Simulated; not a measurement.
## Effect of Ga → Ge on GaN

Start from GaN in the wurtzite structure (space group P6_3mc, No. 186; a = 3.183 Å, c = 5.184 Å).

One thing is altered: every Ga is replaced by Ge; the structure is relaxed again.

The values are results of r2SCAN, PAW, 500 eV (no spin-orbit coupling), earlier PAW set, not measurements. Settings: 17×17×7 k-points, 0.05 eV Fermi–Dirac smearing, for the changed cell.

The volume per atom increases by 2.11 Å³ to 13.48 Å³ and the density drops by 0.777 g/cm³, from 6.11 g/cm³ to 5.34 g/cm³. The lattice parameter a shrinks by 12.68 pm to 305.7 pm and the c/a ratio goes up by 0.553, from 1.628 to 2.181. The space group is still P6_3mc (No. 186) and the shortest interatomic distance remains 194.6 pm. The band gap changes from 2.35 eV to zero.

No phonon test of stability was made. As relaxed here, GeN is a hypothetical phase, not in the database extracts checked. All final runs are without spin polarisation. GeN changed shape or symmetry markedly on relaxing and may have left the parent's structure type.
